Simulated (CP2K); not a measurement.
CP2K run on BeO (P1, 8 atoms in the cell): self-consistent single point.

Level of theory: PBE, GPW, DZVP-MOLOPT-PBE-GTH basis, GTH-PBE potentials (POTENTIAL_UZH) (CP2K 2026.2).

The change in words: atoms moved at random. Reference geometry:
```xyz
8
Lattice="2.7437 0.0000 0.0000 -1.3718 2.3761 0.0000 0.0000 0.0000 8.9821" Properties=species:S:1:pos:R:3 pbc="T T T"
Be     0.0000     0.0000     0.0000
Be     0.0000     0.0000     4.4910
Be     1.3718     0.7920     6.7382
Be     0.0000     1.5841     2.2471
O      0.0000     0.0000     7.2949
O      0.0000     0.0000     2.8038
O      1.3718     0.7920     5.0595
O      0.0000     1.5841     0.5685
```

Reference input (self-consistent single point, DFT PBE, GPW, DZVP-MOLOPT-PBE-GTH basis, GTH-PBE potentials (POTENTIAL_UZH)): CUTOFF = 650 Ry; REL_CUTOFF = 50 Ry; SMEAR/METHOD = GAUSSIAN; SIGMA = 0.272 eV; KPOINTS/SCHEME = MONKHORST-PACK 7 7 2; GAMMA_CENTERED = T; XC_FUNCTIONAL = PBE; Be/BASIS_SET = DZVP-MOLOPT-PBE-GTH-q4; Be/POTENTIAL = GTH-PBE-q4; O/BASIS_SET = DZVP-MOLOPT-PBE-GTH-q6; O/POTENTIAL = GTH-PBE-q6; METHOD = GPW. This run's input differs from it in these lines:

```diff
@@ -70,10 +70,10 @@
       SCALED
-      Be       0.00000000     0.00000000     0.00000000
-      Be       0.00000000     0.00000000     0.50000000
-      Be       0.66666700     0.33333300     0.75018000
-      Be       0.33333300     0.66666700     0.25018000
-      O        0.00000000     0.00000000     0.81216000
-      O        0.00000000     0.00000000     0.31216000
-      O        0.66666700     0.33333300     0.56329000
-      O        0.33333300     0.66666700     0.06329000
+      Be       0.00017100     0.00829000    -0.00400000
+      Be       0.01684100     0.03424300     0.49956700
+      Be       0.65819200     0.31781100     0.75504600
+      Be       0.32679600     0.64327000     0.24548600
+      O        0.00243300    -0.00540600     0.81242300
+      O       -0.02805500    -0.02317900     0.32058800
+      O        0.67986300     0.35746800     0.56374900
+      O        0.34375900     0.66750300     0.05840100
     &END COORD
```

The program printed (abridged):

```
 SCF WAVEFUNCTION OPTIMIZATION

  Step     Update method      Time    Convergence         Total energy    Change
     1 NoMix/Diag. 0.30E+00      -     1.66214814      -124.3112461468 -1.24E+02
     2 Broy./Diag. 0.30E+00      -     0.09545583      -117.6306718780  6.68E+00
     3 Broy./Diag. 0.30E+00      -     0.03764867      -122.2282157946 -4.60E+00
     4 Broy./Diag. 0.30E+00      -     0.01010349      -123.2741810647 -1.05E+00
     5 Broy./Diag. 0.30E+00      -     0.00250393      -123.2061487505  6.80E-02
     6 Broy./Diag. 0.30E+00      -     0.00087702      -123.2703112994 -6.42E-02
   [... 5 lines left out ...]
    12 Broy./Diag. 0.30E+00      -     0.00000058      -123.2780815862 -3.77E-06
    13 Broy./Diag. 0.30E+00      -     0.00000049      -123.2780773047  4.28E-06
    14 Broy./Diag. 0.30E+00      -     0.00000012      -123.2780768135  4.91E-07
    15 Broy./Diag. 0.30E+00      -     0.00000005      -123.2780767408  7.27E-08
  *** SCF run converged in    15 steps ***

  Overlap energy of the core charge distribution:               0.00000000000136
  Self energy of the core charge distribution:               -221.71764455473456
  Core Hamiltonian energy:                                     49.93766703913830
  Hartree energy:                                              74.23405931673057
  Exchange-correlation energy:                                -25.73215854190151
  Smearing free energy correction:                             -0.00000000000000
  Fermi energy:                                                 0.28301796389952

  Total energy:                                              -123.27807674076585
  Total energy (extrapolated to sigma->0):                   -123.27807674076585

   [... lines left out ...]

 STRESS| Analytical stress tensor [bar]
 STRESS|                        x                   y                   z
 STRESS|      x       -3.84831144362E+04   4.03746795741E+03  -3.43810621647E+02
 STRESS|      y        4.03746795741E+03  -3.68259178349E+04   3.50666244261E+03
 STRESS|      z       -3.43810621647E+02   3.50666244261E+03  -4.27333811700E+04
 STRESS| 1/3 Trace                                            -3.93474711470E+04
```

The run converged in 15 iterations. Against the reference run the free energy rises by 26.7 meV/atom, the pressure goes from -4.44 to -3.93 GPa, the largest force goes from 0.242 to 2.401 eV/Å and the gap on the mesh goes from 6.872 to 6.147 eV.

The starting cell was generated: these elements placed on a structure prototype, without a prior relaxation; it need not be a known phase or ordering of this composition. Its lattice was rescaled by a random factor within 2.5 % of one. For this run, on top of that: atoms moved at random. Values carry the incompleteness of an atom-centred basis. With a pressure of about -4 GPa the cell is away from its equilibrium volume at this level. Forces in this geometry exceed 1 eV/Å.

Cost on one core of a shared machine: roughly 50 s.
